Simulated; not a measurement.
Start of a relaxation of ZrS2 on SnS2 (SnS2 octahedral (1T); ZrS2 octahedral (1T); with S of the lower layer towards S of the upper; layers strained to one cell):

```yaml
crystal:
  lattice:
    - [3.66429, 0.00000, 0.00000]
    - [-1.83214, 3.17337, 0.00000]
    - [0.00000, 0.00000, 26.96000]
  atoms:
    - { symbol: S, position: [0.66667, 0.33333, 0.33383] }
    - { symbol: Sn, position: [0.00000, 0.00000, 0.38872] }
    - { symbol: S, position: [0.33333, 0.66667, 0.44362] }
    - { symbol: S, position: [0.00000, 0.00000, 0.55861] }
    - { symbol: Zr, position: [0.33333, 0.66667, 0.61239] }
    - { symbol: S, position: [0.66667, 0.33333, 0.66617] }
```

Calculation: PBE (plane waves to 420 eV, PAW). Scalar-relativistic, without spin–orbit coupling. Its k-point mesh 9×9×1, Fermi–Dirac width 0.01 eV. A dipole correction is on.

Without a dispersion term the force test is met over a range of spacings. Held fixed: the whole cell; free forces relaxed under 0.012 eV/Å.

Question: What does it relax into, and how much energy is released?

Answer: The energy falls by 0.036 eV, and the end has space group P3m1, which the start had and the run cannot lower; the largest move of an atom within the cell is 0.504 Å (S1).

```yaml
crystal:
  lattice:
    - [3.66429, 0.00000, 0.00000]
    - [-1.83214, 3.17337, 0.00000]
    - [0.00000, 0.00000, 26.96000]
  atoms:
    - { symbol: S, position: [0.66667, 0.33333, 0.31513] }
    - { symbol: Sn, position: [0.00000, 0.00000, 0.37043] }
    - { symbol: S, position: [0.33333, 0.66667, 0.42575] }
    - { symbol: S, position: [0.00000, 0.00000, 0.57660] }
    - { symbol: Zr, position: [0.33333, 0.66667, 0.63068] }
    - { symbol: S, position: [0.66667, 0.33333, 0.68475] }
```
